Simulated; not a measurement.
Structures of equal composition on the (000-1) surface of wurtzite AlN (N plane on top): 2x2 In adatom at H3; 2x2 In adatom at T4. The slabs share one bottom face, and each structure is named by its start. These are constructed structures in small cells; real faces may alloy, dewet or reconstruct in larger ones, and not all known structures of the face are among them. Slabs of about 13 Å, Fermi-Dirac smearing of 0.025 eV. Bottom of the slabs: 3 H on 4 sites. A field remains across these thin polar slabs. Relaxed from the named starts with such symmetry as they have, on meshes of like density; energies extrapolated to zero smearing; spin only where a row says so; no spin-orbit coupling, no U. Brackets mark spin-polarised runs, whose order is one that fits the cell. Where a second, spin-polarised start was run, the lower counts.

Computed with r2SCAN, at the PBE geometry (plane waves to 500 eV, PAW).

### Question
Rank these by energy per 1x1 cell (lowest first), as r2SCAN, at the PBE geometry gives it.

### Answer
2x2 In adatom at H3 (0.000 eV), 2x2 In adatom at T4 (0.214 eV)
